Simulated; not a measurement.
A relaxation of cell and atoms of FeCo (Pm-3m, 2 atoms in the cell) with the program.

Method: PBE, PAW files (plane waves).

```
FeCo
1.0
    2.78679     0.00000     0.00000
    0.00000     2.78679     0.00000
    0.00000     0.00000     2.78679
Fe Co
1 1
Cartesian
  0.00000   0.00000   0.00000
  1.39340   1.39340   1.39340
```
Moments meant for the start (each program seeds them in its own way; μB, in the order of the atoms Fe Co): 4.0 3.0.

Reference input (self-consistent single point, DFT, PBE, plane waves, PAW files): kpoints.mp_grid.grid = 16 16 16; hamiltonian.xc = pbe; hamiltonian.pseudopotentials = {kind: paw} (the program's default PAW files); magnetization.spin_polarized = true; scf.occupations.method = gaussian; scf.occupations.width = 0.0037 Ry. This run's input differs from it in these lines:

```diff
@@ -17,2 +17,4 @@
   occupations: { method: gaussian, width: 0.0037 Ry }
+relax:
+  cell: {}
 output:
```

Output, abridged:

```
   [... SCF lines of the steps left out ...]
relax step   1: F+E_penalty+E_count = -9606.72064492 eV  Δ(F+E_penalty+E_count) = +0.000e0 eV  max|allowed force component| = 2.321e-29 eV/Å  Δτ_max = 0.0000 Å  P = +13.513 GPa  Ω = 21.643 Å³  (13 SCF iters, dr2 threshold 1.00e-7 eV, accepted)
relax step   2: F+E_penalty+E_count = -9606.76356444 eV  Δ(F+E_penalty+E_count) = -4.292e-2 eV  max|allowed force component| = 3.024e-30 eV/Å  Δτ_max = 0.0000 Å  P = +5.888 GPa  Ω = 22.379 Å³  energy of the carried Pulay correction = -1.208e-3 eV  [...]
relax step   3: F+E_penalty+E_count = -9606.77436552 eV  Δ(F+E_penalty+E_count) = -1.080e-2 eV  max|allowed force component| = 4.602e-29 eV/Å  Δτ_max = 0.0000 Å  P = +0.491 GPa  Ω = 22.983 Å³  energy of the carried Pulay correction = -2.168e-3 eV  [...]
relax step   4: F+E_penalty+E_count = -9606.77436775 eV  Δ(F+E_penalty+E_count) = -2.227e-6 eV  max|allowed force component| = 9.138e-30 eV/Å  Δτ_max = 0.0000 Å  P = +0.025 GPa  Ω = 23.040 Å³  energy of the carried Pulay correction = -2.257e-3 eV  [...]
relax step   5: F+E_penalty+E_count = -9606.77642879 eV  Δ(F+E_penalty+E_count) = -2.061e-3 eV  max|allowed force component| = 6.344e-30 eV/Å  Δτ_max = 0.0000 Å  P = -0.010 GPa  Ω = 23.040 Å³  stress off target by 1.01e-2 GPa  SCF on the basis [...]
basis re-selected at this cell: Δ(F+E_penalty+E_count) = -2.061e-3 eV, ΔP = -0.035 GPa vs the last step
the relaxation is at rest under the 48 symmetry operations that the run kept from its start: a minimum is not shown …
the relaxation's final electronic state is not compared with the one that a single-point calculation of its input finds at the relaxed geometry …
Magnetization: 4.5497 μB (18.7748 up, 14.2252 down)
   [... lines left out ...]
Absolute magnetization: 4.8162 μB (∫|ρ↑−ρ↓|, with the PAW one-centre terms)
Free energy (F): -9606.776429 eV
Fermi energy:    18.300640 eV
   [... lines left out ...]
to start a new deck from the relaxed geometry:
  cell:  # Å, volume = 23.0396 Å³
    - [2.845499136632432, 2.4074124304840437e-35, -1.1234591342258874e-34]
    - [-4.012354050806741e-35, 2.845499136632432, -8.024708101613482e-36]
    - [1.6049416203226965e-35, 0.0, 2.845499136632432]
  atoms:
    - { symbol: Fe, position: [-8.380594750312767e-47, 1.2439945332495513e-47, 3.599438037480114e-37] }
    - { symbol: Co, position: [0.5, 0.5, 0.5] }
```

The run converged. 

Summary of the result:
| Property | Value |
|---|---|
| Free energy E − TS (on the zero of these files) | -9606.7764 eV |
| Fermi level (on the code's own zero) | 18.30 eV |
| Pressure | -0.01 GPa |
| Size of the cell's spin moment | 4.55 μB |
| Final cell | a = b = c = 2.845 Å, α = β = γ = 90.00° |
| Final volume per atom | 11.52 Å³ |
| Relaxation steps | 5 |

The starting cell comes from a database of computed structures (which also holds hypothetical and non-ambient phases and stackings), without a prior relaxation at this level. Its lattice was rescaled by a random factor within 2.5 % of one. The magnetic order is the one reached from the typed start; others were not searched systematically. The relaxation keeps the symmetry of its start, so its end need not be a minimum. The program's pressure includes its estimate of the finite-basis (Pulay) stress.

Keys are those of the program.
